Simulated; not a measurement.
```xyz
40
Lattice="3.1135 0.0000 0.0000 0.0000 3.1135 0.0000 0.0000 0.0000 44.7504" Properties=species:S:1:pos:R:3 pbc="T T T"
Al     0.0000     0.0000     0.0290
N      1.5567     0.0000     1.1283
Al     1.5567     1.5567     2.2292
N      0.0000     1.5567     3.3299
Al     0.0000     0.0000     4.4307
N      1.5567     0.0000     5.5315
Al     1.5567     1.5567     6.6323
N      0.0000     1.5567     7.7331
Al     0.0000     0.0000     8.8339
N      1.5567     0.0000     9.9347
Al     1.5567     1.5567    11.0355
N      0.0000     1.5567    12.1364
Al     0.0000     0.0000    13.2372
N      1.5567     0.0000    14.3381
Al     1.5567     1.5567    15.4389
N      0.0000     1.5567    16.5398
Al     0.0000     0.0000    17.6407
N      1.5567     0.0000    18.7415
Al     1.5567     1.5567    19.8423
N      0.0000     1.5567    20.9432
Al     0.0000     0.0000    22.0440
N      1.5567     0.0000    23.1448
Al     1.5567     1.5567    24.2456
N      0.0000     1.5567    25.3464
Al     0.0000     0.0000    26.4472
N      1.5567     0.0000    27.5479
Al     1.5567     1.5567    28.6487
N      0.0000     1.5567    29.7496
Al     0.0000     0.0000    30.8489
N      1.5567     0.0000    31.9356
Ga     1.5567     1.5567    33.1204
N      0.0000     1.5567    34.2948
Ga     0.0000     0.0000    35.4676
N      1.5567     0.0000    36.6408
Ga     1.5567     1.5567    37.8141
N      0.0000     1.5567    38.9874
Ga     0.0000     0.0000    40.1606
N      1.5567     0.0000    41.3334
Ga     1.5567     1.5567    42.5079
N      0.0000     1.5567    43.6927
```

Levels used, each named beside its values: PBE (plane waves to 420 eV, PAW); HSE06 (plane waves to 420 eV, PAW). Geometries and values that name no level are of the first. Spin–orbit coupling is left out; PBE gaps are too small against experiment. Its k-point mesh 8×8×1, Fermi–Dirac width 0.01 eV. HSE06 ran on meshes of its own (6×6×5, 6×6×4); its edges and gaps are taken over the mesh and over extra points off it, mostly where PBE has its edges.

Task: This cell holds two materials in layers. Name them, and give its gap and band alignment.

Result: A (001) superlattice of 15 double layers of AlN and 5 of GaN (both in the zinc blende type), in-plane lattice that of AlN; the cell holds Al15N20Ga5 (AlN and GaN held in this type, which need not be the stable form). Offsets are the edge of GaN less that of AlN.
strain of bulk GaN held on this lattice, in plane and along the normal: -3.20 %, then +3.18 %
PBE gap of the superlattice over the mesh and listed points off it: 2.25 eV
valence offset, GaN less AlN (PBE): +0.88 eV
conduction offset, GaN less AlN (PBE): -0.80 eV
alignment (PBE): type I (straddling)
valence offset, GaN less AlN (HSE06 edges on the PBE line-up): +0.98 eV
conduction offset, GaN less AlN (HSE06 edges on the PBE line-up): -0.68 eV
alignment (HSE06 edges on the PBE line-up): type I (straddling)
